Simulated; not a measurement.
## One structure in several materials: (100) film, 8 layers, bare

The numbers are results of PBE (plane waves to 420 eV, PAW), not measurements.

Model cells with vacuum, each cut from its own PBE crystal and relaxed in the symmetry of the start; in-plane lattice held, smallest surface cell. Spin was allowed only where a name says so.

Spin-orbit coupling is left out.

```csv
material,work function (eV)
Li (bcc),2.96
Mo (bcc),?
V (bcc),3.73
W (bcc),?
```

**Question.** What belongs in the gaps?

**Answer.** 
- Mo (bcc), work function (eV): 3.83
- W (bcc), work function (eV): 4.12
